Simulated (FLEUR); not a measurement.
A self-consistent single point of a sheet of PtS₂ (3 atoms in the cell) with FLEUR.

Method of the run: PBE, all-electron FLAPW (FLEUR, film geometry), scalar-relativistic valence run with FLEUR.

The change in words: lattice scaled in the plane by 0.98; dVac: 10.75 bohr → 10.69 bohr; dTilda: 13.25 bohr → 13.19 bohr. Reference geometry:
```
PtS2
1.0
    3.43474     0.00000     0.00000
   -1.71737     2.97457     0.00000
    0.00000     0.00000    16.79262
Pt S
1 2
Direct
  0.98364   0.99940   0.49985
  0.33761   0.65825   0.58182
  0.67876   0.34236   0.41833
```

Reference input (self-consistent single point, DFT, PBE, all-electron FLAPW (FLEUR, film geometry), scalar-relativistic valence): Kmax = 4.1 1/bohr; GmaxXC = 16.4 1/bohr; xcFunctional = pbe; jspins = 1; l_soc = F; mode = gauss; fermiSmearingEnergy = 0.00999582 Htr; mesh (inpgen div1-3) = 8 8 1; inpgen gamma flag = true; Gmax = 16.4 1/bohr; numbands = 0; maxIterBroyd = 99. This run's input differs from it in these lines:

```diff
@@ -3,4 +3,4 @@
 &input film=t /
-6.4907198411 0.0000004627 0.0000000000
--3.2453603212 5.6211280399 0.0000000000
+6.3609057761 0.0000007794 0.0000000000
+-3.1804535630 5.5087056035 0.0000000000
 0.0000000000 0.0000000000 14.1882303540 11.1882303540
@@ -42,6 +42,6 @@
       <xi:include xmlns:xi="http://www.w3.org/2001/XInclude" href="sym.xml"> </xi:include>
-      <filmLattice scale="1.0" dVac="10.7500" dTilda="13.2500">
+      <filmLattice scale="1.0" dVac="10.6900" dTilda="13.1900">
          <bravaisMatrixFilm>
-            <row-1>    6.4907198410999998     0.0000004627000000</row-1>
-            <row-2>   -3.2453603212000002     5.6211280399000003</row-2>
+            <row-1>    6.3609057761000001     0.0000007794000000</row-1>
+            <row-2>   -3.1804535629999999     5.5087056035000002</row-2>
          </bravaisMatrixFilm>
```

Output, abridged:

```
 Iteration:     1   Distance:      19.28004971 me/bohr^3
 Iteration:     2   Distance:      17.07275491 me/bohr^3
 Iteration:     3   Distance:       6.96653693 me/bohr^3
 Iteration:     4   Distance:       3.95750765 me/bohr^3
 Iteration:     5   Distance:       1.94274219 me/bohr^3
   [... 18 lines left out ...]
 Iteration:    24   Distance:       0.00002331 me/bohr^3
 Iteration:    25   Distance:       0.00002363 me/bohr^3
 Iteration:    26   Distance:       0.00001412 me/bohr^3
 Iteration:    27   Distance:       0.00000837 me/bohr^3
 Reset of history
 Run finished successfully
 Stop message:
   Structural relaxation: new displacements generated

[file out, last iteration]
             iter=     28
[...]
          vacuum :                            -0.0018927350
 9990nmzxy=  100
 9992nmzdiff=  153
 9992nmzdiff=  153
          vacuum :                            -0.0270215181
          total density-effective poten   -3.3750515239E+04
          vacuum :                            -0.0237341567
          total charge density-energy d   -4.0860760168E+02
 Updated energy parameters for spin:           1
[...]
 fermi energy and band-weighting factors:

[...]
FERMIE:
          first approx. to ef    (T=0)  :  -0.216332 htr   (energy of the highest occ. eigenvalue)
          number of occ. states  (T=0)  :        476
          first approx. to seigv (T=0)  : -21.955240 htr
   [... lines left out ...]
          total moment                 =     0.00000
 Direct bandgap for spin            1 :    6.3993122295919525E-002  Htr
 ---->    free energy=                    -19245.1502877658 htr
   [... lines left out ...]
 TOTAL FORCE FOR ATOM TYPE=  1  X= -0.102   Y= -0.003   Z= -0.007
                       FX_TOT= 0.029307 FY_TOT= 0.001170 FZ_TOT= 0.001232
 TOTAL FORCE FOR ATOM TYPE=  2  X=  3.234   Y= -1.883   Z=  2.594
                       FX_TOT=-0.014878 FY_TOT= 0.003278 FZ_TOT=-0.004126
 TOTAL FORCE FOR ATOM TYPE=  3  X= -3.132   Y=  1.886   Z= -2.594
                       FX_TOT=-0.014450 FY_TOT=-0.004448 FZ_TOT= 0.002896
```

The run converged in 27 iterations. FLEUR gives forces in its relaxation mode, with a further iteration, so its stop message speaks of a relaxation. Against the reference run the total energy rises by 39.1 meV/atom, the largest force goes from 1.347 to 1.510 eV/Å and the gap on the mesh goes from 1.352 to 1.284 eV.

The starting cell was generated: these elements placed on a structure prototype, without a prior relaxation; it need not be a known phase or ordering of this composition. Its atoms were displaced at random. For this run, on top of that: lattice scaled in the plane by 0.98. Spin-orbit coupling is off. Values depend on the basis (sphere radii, cutoffs, local orbitals), which need not be converged. Forces in this geometry exceed 1 eV/Å.

Cost on one core of a shared machine: roughly 6 min.
